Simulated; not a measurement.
## KNbO₃ in the cubic perovskite structure (space group Pm-3m, No. 221)

```cif
data_KNbO3
_chemical_formula_sum 'K1 Nb1 O3'
_space_group_name_H-M_alt 'Pm-3m'
_space_group_IT_number 221
_space_group_name_Hall '-P 4 2 3'
_cell_length_a 3.98649
_cell_length_b 3.98649
_cell_length_c 3.98649
_cell_angle_alpha 90.000
_cell_angle_beta 90.000
_cell_angle_gamma 90.000
loop_
_atom_site_label
_atom_site_type_symbol
_atom_site_symmetry_multiplicity
_atom_site_Wyckoff_symbol
_atom_site_fract_x
_atom_site_fract_y
_atom_site_fract_z
_atom_site_occupancy
K1 K 1 a 0.00000 0.00000 0.00000 1
Nb1 Nb 1 b 0.50000 0.50000 0.50000 1
O1 O 3 c 0.00000 0.50000 0.50000 1
```

Level of theory: PBEsol/PAW, without spin-orbit coupling. Γ-centred 8×8×8 mesh, Fermi–Dirac width 0.05 eV.

```json
{
  "volume_per_atom": "12.67 Å³",
  "density": "4.72 g/cm³",
  "band_gap": "1.53 eV, indirect, R → Γ",
  "Lowest conduction-band minima above the VBM": "Γ 1.53 eV",
  "total_energy": "-1539.860 eV/atom (σ→0; compares only within this code and set-up)"
}
```

Stability against distortions was not tested. Many cubic perovskites are stable only at high temperature; tilts and polar distortions were not tested. This is not the structure that KNbO3 has at room temperature and ambient pressure.
